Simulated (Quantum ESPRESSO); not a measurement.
A self-consistent single point of CsPbCl3 (Amm2, 10 atoms in the cell) with Quantum ESPRESSO

Computed with PBEsol, PseudoDojo standard norm-conserving (PBESOL) pseudopotentials (plane waves; Quantum ESPRESSO).

This input was run:

```fortran
&CONTROL
  calculation = 'scf'
  outdir = './tmp'
  pseudo_dir = './'
  tprnfor = .true.
  tstress = .true.
/
&SYSTEM
  ibrav = 0
  nat = 10
  ntyp = 3
  ecutwfc = 65
  occupations = 'fixed'
  nbnd = 48
/
&ELECTRONS
  conv_thr = 1.0d-9
  mixing_beta = 0.4
/
ATOMIC_SPECIES
Cs   132.9055  Cs.upf
Pb   207.2000  Pb.upf
Cl    35.4500  Cl.upf
ATOMIC_POSITIONS {angstrom}
Cs    2.877640000    0.000000000    5.651470917
Cs    2.877640000    0.000000000    0.063593526
Pb    0.000000000    2.783198423    2.864492984
Pb    0.000000000   -2.783198423    2.864492984
Cl    0.000000000   -3.444024269    5.648575240
Cl    0.000000000    3.444024269    5.648575240
Cl    2.877640000   -2.789324400    2.866831800
Cl    2.877640000    2.789324400    2.866831800
Cl    0.000000000    0.000000000    7.781798358
Cl    0.000000000    0.000000000    3.525709735
K_POINTS {automatic}
3 2 2  0 0 0
CELL_PARAMETERS {bohr}
  10.875902971     0.000000000     0.000000000
   0.000000000    10.524017069    10.523147795
   0.000000000   -10.524017069    10.523147795
```

Log, with long lists cut:

```
     Message from routine setup:
     using ibrav=0 with symmetry is DISCOURAGED, use correct ibrav instead
     G-vector sticks info
     --------------------
     sticks:   dense  smooth     PW     G-vecs:    dense   smooth      PW
     Sum        3343    3343    915               170451   170451   24321

     bravais-lattice index     =            0
     lattice parameter (alat)  =      10.8759  a.u.
     unit-cell volume          =    2408.9209 (a.u.)^3
     number of atoms/cell      =           10
     number of atomic types    =            3
     number of electrons       =        88.00
     number of Kohn-Sham states=           48
     kinetic-energy cutoff     =      65.0000  Ry
     charge density cutoff     =     260.0000  Ry
     scf convergence threshold =      1.0E-09
     mixing beta               =       0.4000
     number of iterations used =            8  plain     mixing
     Exchange-correlation= PBESOL
                           (   1   4  10   8   0   0   0)

     crystal axes: (cart. coord. in units of alat)
               a(1) = (   1.000000   0.000000   0.000000 )
               a(2) = (   0.000000   0.967645   0.967565 )
               a(3) = (   0.000000  -0.967645   0.967565 )

     reciprocal axes: (cart. coord. in units 2 pi/alat)
               b(1) = (  1.000000  0.000000 -0.000000 )
               b(2) = ( -0.000000  0.516718  0.516761 )
               b(3) = (  0.000000 -0.516718  0.516761 )

     ./Cs.upf
     Pseudo is Norm-conserving + core correction, Zval =  9.0
     Using radial grid of 2384 points,  8 beta functions with:

     ./Pb.upf
     Pseudo is Norm-conserving + core correction, Zval = 14.0
     Using radial grid of 1672 points,  8 beta functions with:

     ./Cl.upf
     Pseudo is Norm-conserving + core correction, Zval =  7.0
     Using radial grid of 1028 points,  6 beta functions with:

     atomic species   valence    mass     pseudopotential
     Cs                9.00   132.90550     Cs( 1.00)
     Pb               14.00   207.20000     Pb( 1.00)
     Cl                7.00    35.45000     Cl( 1.00)

      4 Sym. Ops. (no inversion) found

   Cartesian axes

     site n.     atom                  positions (alat units)
         1        Cs     tau(   1) = (   0.5000000   0.0000000   0.9819628  )
         2        Cs     tau(   2) = (   0.5000000   0.0000000   0.0110496  )
         3        Pb     tau(   3) = (   0.0000000   0.4835904   0.4977157  )
         4        Pb     tau(   4) = (   0.0000000  -0.4835904   0.4977157  )
         5        Cl     tau(   5) = (   0.0000000  -0.5984112   0.9814597  )
         6        Cl     tau(   6) = (   0.0000000   0.5984112   0.9814597  )
         7        Cl     tau(   7) = (   0.5000000  -0.4846549   0.4981220  )
         8        Cl     tau(   8) = (   0.5000000   0.4846549   0.4981220  )
         9        Cl     tau(   9) = (   0.0000000   0.0000000   1.3521146  )
        10        Cl     tau(  10) = (   0.0000000   0.0000000   0.6126044  )

     number of k points=     6
                       cart. coord. in units 2pi/alat
        k(    1) = (   0.0000000   0.0000000   0.0000000), wk =   0.1666667
        k(    2) = (   0.0000000   0.2583591  -0.2583805), wk =   0.3333333
        k(    3) = (   0.0000000   0.0000000  -0.5167609), wk =   0.1666667
        k(    4) = (   0.3333333   0.0000000   0.0000000), wk =   0.3333333
        k(    5) = (   0.3333333   0.2583591  -0.2583805), wk =   0.6666667
        k(    6) = (   0.3333333   0.0000000  -0.5167609), wk =   0.3333333

     Dense  grid:   170451 G-vectors     FFT dimensions: (  60,  80,  80)

     Initial potential from superposition of free atoms

     starting charge      87.9230, renormalised to      88.0000

     Self-consistent Calculation

     iteration #  1     ecut=    65.00 Ry     beta= 0.40
     Davidson diagonalization with overlap
     ethr =  1.00E-02,  avg # of iterations =  2.5

     Threshold (ethr) on eigenvalues was too large:
     Diagonalizing with lowered threshold

     Davidson diagonalization with overlap
     ethr =  5.03E-04,  avg # of iterations =  3.0

     total energy              =    -569.92069635 Ry
     estimated scf accuracy    <       0.40207374 Ry

     iteration #  2     ecut=    65.00 Ry     beta= 0.40
     Davidson diagonalization with overlap
     ethr =  4.57E-04,  avg # of iterations =  2.0

     total energy              =    -569.99467986 Ry
     estimated scf accuracy    <       0.01996169 Ry

     iteration #  3     ecut=    65.00 Ry     beta= 0.40
     Davidson diagonalization with overlap
     ethr =  2.27E-05,  avg # of iterations =  5.8

     total energy              =    -569.99801315 Ry
     estimated scf accuracy    <       0.00543520 Ry

   [... 5 blocks of this kind left out ...]

     iteration #  9     ecut=    65.00 Ry     beta= 0.40
     Davidson diagonalization with overlap
     ethr =  1.76E-10,  avg # of iterations =  2.5

     total energy              =    -569.99892350 Ry
     estimated scf accuracy    <       0.00000001 Ry

     iteration # 10     ecut=    65.00 Ry     beta= 0.40
     Davidson diagonalization with overlap
     ethr =  1.17E-11,  avg # of iterations =  4.7

     End of self-consistent calculation

          k = 0.0000 0.0000 0.0000 ( 21267 PWs)   bands (ev):

   -17.1810 -17.1749 -12.9435 -12.9408 -12.9034 -12.8174 -12.7747 -12.7747
   -12.7735 -12.7735 -12.7722 -12.7690 -11.0601 -10.6824 -10.6807 -10.6296
   -10.3759 -10.3461  -4.4385  -4.0327  -4.0293  -4.0057  -3.9649  -3.9621
    -3.9587  -3.0973  -0.5760  -0.5426  -0.5407  -0.3968   0.5687   1.0460
     1.0468   1.1006   1.1015   1.1539   1.3588   1.3589   1.4047   1.4767
     1.5384   1.5393   1.6448   2.7558   6.2704   6.2721   7.3586   8.3849

          k = 0.0000 0.2584-0.2584 ( 21302 PWs)   bands (ev):

   -17.1799 -17.1757 -12.9217 -12.9216 -12.8839 -12.8838 -12.7742 -12.7742
   -12.7740 -12.7740 -12.7707 -12.7707 -10.9375 -10.9368 -10.5135 -10.5131
   -10.4407 -10.4401  -4.0443  -4.0411  -3.9850  -3.9813  -3.9500  -3.9462
    -3.8659  -3.8647  -0.5130  -0.5126   0.0562   0.0584   0.4870   0.4914
     1.0539   1.0574   1.1850   1.1859   1.3203   1.3214   1.3790   1.3817
     1.4314   1.4328   1.8255   1.8313   7.5385   7.5409   7.7327   7.7413

   [... 4 blocks of this kind left out ...]

     highest occupied, lowest unoccupied level (ev):     3.0776    5.8880

!    total energy              =    -569.99892350 Ry
     estimated scf accuracy    <          6.4E-10 Ry

     The total energy is the sum of the following terms:
     one-electron contribution =    -195.23186033 Ry
     hartree contribution      =     135.40633247 Ry
     xc contribution           =    -158.02084917 Ry
     ewald contribution        =    -352.15254646 Ry

     convergence has been achieved in  10 iterations

     Forces acting on atoms (cartesian axes, Ry/au):

     atom    1 type  1   force =     0.00000000    0.00000000    0.00002243
     atom    2 type  1   force =     0.00000000    0.00000000   -0.00007389
     atom    3 type  2   force =     0.00000000    0.00001253    0.00003231
     atom    4 type  2   force =     0.00000000   -0.00001253    0.00003231
     atom    5 type  3   force =     0.00000000   -0.00034357   -0.00000212
     atom    6 type  3   force =     0.00000000    0.00034357   -0.00000212
     atom    7 type  3   force =     0.00000000    0.00002665   -0.00001563
     atom    8 type  3   force =     0.00000000   -0.00002665   -0.00001563
     atom    9 type  3   force =     0.00000000    0.00000000   -0.00050910
     atom   10 type  3   force =     0.00000000    0.00000000    0.00053144

     Total force =     0.000888     Total SCF correction =     0.000024

          total   stress  (Ry/bohr**3)                   (kbar)     P=       -8.68
  -0.00008347   0.00000000   0.00000000          -12.28        0.00        0.00
   0.00000000  -0.00004653   0.00000000            0.00       -6.84        0.00
   0.00000000   0.00000000  -0.00004704            0.00        0.00       -6.92

   JOB DONE.
```

The run converged in 10 iterations.

The starting cell comes from a database of computed structures (which also holds hypothetical and non-ambient phases and stackings), without a prior relaxation at this level. Spin-orbit coupling is off. The highest occupied and lowest unoccupied levels are those on the 3 × 2 × 2 mesh only. It misses the point (1/2, 0, 0), onto which the cubic perovskite's R point folds and where the band edges are expected, so the gap between the printed levels is too wide.

Cost on one core of a shared machine: roughly 3 min.
